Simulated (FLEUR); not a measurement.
FLEUR MaX-8.1, DFT, PBE, all-electron FLAPW, scalar-relativistic valence: rutile TiO2 (Ti2O4), 6 atoms. Basis and mesh were picked for this test and aren't claimed converged.

```yaml
cell: 4.59, 4.59, 2.96 Å; 90, 90, 90°
task: ground state
k mesh: 7×7×11
jspins: 1
itmax: 100
minDistance: 0.0001 me/bohr^3
fermiSmearingEnergy: 0.001 Hartree
imix: Anderson (default)
alpha: 0.05 (default)
maxIterBroyd: 15 (default)
precondParam: 0 (default)
k-points after symmetry: 60
basis_functions: 665
bands: 37
symmetry_operations: 16
Kmax (1/bohr): 4.5
```

Hardware: Intel Xeon 6 (Granite Rapids), 96 cores on 1 socket, 2 hardware threads a core, 3 L3 cache groups, 3 NUMA nodes.

Wall times, medians of two to five repeats, each run alone on the node (launch to exit). Unless noted, each process is bound to its own block of adjacent cores. Build: conda-forge: Open MPI, OpenMP (LLVM), OpenBLAS on OpenMP threads, ScaLAPACK, FFTW, HDF5. Other compilers and libraries give other times. Scratch files lie in a memory file system. A preparatory run goes ahead and isn't timed. This build's BLAS runs threads of its own beside OpenMP's, on the same cores; «BLAS threads» counts them.

Ways to run it:
- 8 ranks
- 30 ranks
- 12 ranks
- 15 ranks × 2 threads, 2 BLAS threads
- 60 ranks
- 20 ranks
- 15 ranks

Q: Which of these needs the most memory in all, and which the least?

A: Most: 60 ranks, 2.0 GiB; least: 12 ranks, 0.43 GiB (peak over all processes with shared segments and scratch files, sampled up to once a second, or the high-water mark of the largest process where that is more).

```
way                                   memory in all  wall time
------------------------------------  -------------  ---------
12 ranks                                   0.43 GiB       13 s
15 ranks                                   0.53 GiB       12 s
15 ranks × 2 threads, 2 BLAS threads       0.57 GiB      8.7 s
20 ranks                                   0.69 GiB     10.0 s
8 ranks                                    0.73 GiB       26 s
30 ranks                                    1.0 GiB      8.2 s
60 ranks                                    2.0 GiB      6.3 s
```
